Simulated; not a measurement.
Consider a 28-atom cell of Cd(In,Ga)2O4 started in the spinel structure, site fractions In 0.125, Ga 0.875, short-range order -0.14 in the first shell of the mixed sites (0 is random, a negative value favours unlike neighbours), space group P2/m at the end, an ordered arrangement that its symmetry holds. Its start:

```yaml
crystal:
  lattice:
    - [-0.02009, -4.41504, -4.41504]
    - [0.00000, -4.39286, 4.39286]
    - [-8.80587, -0.02009, -0.02009]
  atoms:
    - { symbol: Cd, position: [0.99737, 0.50000, 0.74576] }
    - { symbol: Cd, position: [0.50198, 0.00000, 0.25313] }
    - { symbol: Cd, position: [0.50263, 0.50000, 0.00424] }
    - { symbol: Cd, position: [0.99802, 0.00000, 0.49687] }
    - { symbol: Ga, position: [0.75000, 0.50000, 0.37500] }
    - { symbol: Ga, position: [0.25000, 0.00000, 0.87500] }
    - { symbol: Ga, position: [0.00824, 0.25090, 0.13013] }
    - { symbol: Ga, position: [0.49176, 0.74910, 0.61987] }
    - { symbol: Ga, position: [0.00824, 0.74910, 0.13013] }
    - { symbol: Ga, position: [0.49176, 0.25090, 0.61987] }
    - { symbol: Ga, position: [0.25000, 0.50000, 0.37500] }
    - { symbol: In, position: [0.75000, 0.00000, 0.87500] }
    - { symbol: O, position: [0.79016, 0.50000, 0.14393] }
    - { symbol: O, position: [0.27906, 0.00000, 0.64186] }
    - { symbol: O, position: [0.28209, 0.50000, 0.60227] }
    - { symbol: O, position: [0.79940, 0.00000, 0.12252] }
    - { symbol: O, position: [0.48384, 0.22446, 0.85042] }
    - { symbol: O, position: [0.00055, 0.71147, 0.35859] }
    - { symbol: O, position: [0.01616, 0.22446, 0.89958] }
    - { symbol: O, position: [0.49945, 0.71147, 0.39141] }
    - { symbol: O, position: [0.21791, 0.50000, 0.14773] }
    - { symbol: O, position: [0.70060, 0.00000, 0.62748] }
    - { symbol: O, position: [0.70984, 0.50000, 0.60607] }
    - { symbol: O, position: [0.22094, 0.00000, 0.10814] }
    - { symbol: O, position: [0.48384, 0.77554, 0.85042] }
    - { symbol: O, position: [0.00055, 0.28853, 0.35859] }
    - { symbol: O, position: [0.01616, 0.77554, 0.89958] }
    - { symbol: O, position: [0.49945, 0.28853, 0.39141] }
```

Levels used, each named beside its values: PBE (plane waves to 420 eV, PAW); PBE with spin-orbit coupling (plane waves to 420 eV, PAW). Geometries and values that name no level are of the first. Values not marked SOC have no spin–orbit coupling; PBE gaps are too small against experiment. Its k-point mesh 4×4×3, Fermi–Dirac width 0.01 eV.

### Question
Predict the alloy's volume, bond lengths and gap.

### Answer
| Property | Value |
|---|---|
| volume per atom | 12.18 Å³ |
| Ga–O bonds | 2.042 Å on average, from 2.017 to 2.064 (42) |
| Cd–O bonds | 2.172 Å on average, from 2.162 to 2.184 (16) |
| In–O bonds | 2.190 Å on average, from 2.182 to 2.206 (6) |
| PBE gap over the mesh and listed points off it | 1.43 eV |
| PBE+SOC gap over the mesh and listed points off it | 1.43 eV |
